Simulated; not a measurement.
A user runs the unnamed code on the (111) slab of Si2Mo (cut from a parent of space group no. 139; 18 atoms in the cell) and asks whether the run is sound. The aim is a self-consistent single point with DFT, PBE, plane waves, PAW files.

Cell that was meant: a = 4.4354 Å, b = 8.2684 Å, c = 16.1567 Å, α = 90.00°, β = 90.00°, γ = 74.44°.

Part of the input:

Unnamed-code input:
```yaml
    - { symbol: Mo, position: [0.709102, 0.481797, 0.466327] }
    - { symbol: Mo, position: [0.517239, 0.865522, 0.668360] }
    - { symbol: Mo, position: [0.247860, 0.404280, 0.601020] }
basis:
  ecutwfc: 210.0 eV
kpoints:
  mp_grid: { grid: [4, 4, 1] }
hamiltonian:
```

The program printed (abridged):

```
   [... lines left out ...]
Bands: 84, of which v1, the nominal top of the filled ones, is band 66 counted from 1 (65 counted from 0)
Symmetry: 4 space group operations
Space group: C2/m (ITA 12), of the structure as read, at distance tolerance 8.3e-5 Å
k-points: 7 of 16
Initial density: superposition of atomic densities (neutral atoms: chi_scale 0, normalization atom)
Initial wavefunctions: pseudopotential atomic-orbital guess
Eigensolver: davidson
Functional: x = pbe(κ = 0.804, μ = 0.2195149727645171), c = pbe(β = 0.06672455060314922)
SCF iter   1: F=—  HF=-37363.195899 eV  |F-HF|=—  |Δ(HF+E_count)|=         —  Δρ=6.47e-2  dr2=5.97e1  ethr=3.10e-3  ⟨swp⟩=12.3  Hψ=3707  notcnv=0
all-band conjugate gradients solve this SCF's bands
preconditioner: auto → LDOS
SCF iter   2: F=—  HF=-37365.258256 eV  |F-HF|=—  |Δ(HF+E_count)|=    2.06e0  Δρ=7.71e-2  dr2=9.40e1  ethr=3.10e-3  ⟨swp⟩=4.3  Hψ=1583  notcnv=0  defer=67
   [... lines left out ...]
SCF iter  10: F=—  HF=-37351.161316 eV  |F-HF|=—  |Δ(HF+E_count)|=   4.55e-6  Δρ=8.20e-6  dr2=8.77e-7  ethr=4.83e-9  ⟨swp⟩=2.6  Hψ=1041  notcnv=0  defer=71
SCF iter  11: F=—  HF=-37351.161317 eV  |F-HF|=—  |Δ(HF+E_count)|=   3.53e-7  Δρ=3.74e-6  dr2=1.67e-7  ethr=6.65e-10  ⟨swp⟩=2.7  Hψ=1027  notcnv=0  defer=71
SCF iter  12: F=-37351.161317 eV  HF=-37351.161317 eV  |F-HF|=2.77e-9  |Δ(HF+E_count)|=   4.49e-8  Δρ=1.29e-6  dr2=2.46e-8  ethr=7.58e-11  ⟨swp⟩=23.3  Hψ=3603  notcnv=0
SCF 1 converged in 12 iterations: F = -37351.161317 eV  dr2 = 2.46e-8
Free energy (F): -37351.161317 eV
Internal energy: -37351.105365 eV  (E = F + TS)
E sigma→0 (E₀):  -37351.133341 eV
Entropy (-TS):   -0.055952 eV (-3.108 meV/atom)
Fermi energy:    4.164649 eV
--- Forces (eV/Å), atoms counted from 1 ---
  atom   1  Si     0.00000000     0.14484860    -0.33479184
  atom   2  Si     0.00000000     0.17946948    -0.13753097
  atom   3  Si     0.00000000     0.19338806    -0.02564332
  atom   4  Si     0.00000000    -0.61645227    -0.36500884
  atom   5  Si     0.00000000     0.20490956     0.74741675
  atom   6  Si     0.00000000    -0.20490956    -0.74741675
  atom   7  Si     0.00000000     0.14790922    -0.03444242
   [... lines left out ...]
  atom  18  Mo     0.00000000     0.00250635    -1.26159892
--- Stress (GPa, compression-positive) ---
        1.906557       0.000000       0.000000
        0.000000       1.637345       0.889364
        0.000000       0.889364      -1.976251
  P = ⅓ Tr σ = 0.5226 GPa (5.226 kbar)
  The stress holds the Pulay correction. Without it, at fixed plane waves, as pw.x and ABINIT print it: P = -16.5876 GPa
```

**Question.** Is this run sound? If not, what is wrong?

**Answer.** The run is not sound. The fault is a basis or grid far too coarse for these potentials. The error of an incomplete plane-wave basis or grid does not cancel at such settings. To fix it, restore the cutoff that the potentials need and check convergence. The run converged in 12 iterations without an error; against the sound input the free energy rises by 678 meV/atom and the largest force goes from 1.144 to 1.346 eV/Å.

An input that runs soundly differs in these lines (not the only fix; some lines may just follow from the change or write a value another way):
```diff
-basis:
-  ecutwfc: 210.0 eV
```

With that input, the run converged in 11 iterations: free energy E − TS (on the zero of these files) -37363.3686 eV; Fermi level (on the code's own zero) 4.15 eV; pressure averaged over the cell with its vacuum 1.53 GPa; largest force (vector length) 1.144 eV/Å (DFT, PBE, plane waves, PAW files).

On the sound input: the starting cell comes from a database of computed structures (which also holds hypothetical and non-ambient phases and stackings), without a prior relaxation at this level. The slab is cut from that crystal, and its faces are unrelaxed. Its lattice was rescaled in the plane by a random factor within 2.5 % of one. Spin polarisation is off. Forces in this geometry exceed 1 eV/Å. Without a gap this mesh is coarse (it stands for a supercell whose shortest in-plane vector is 18 Å).
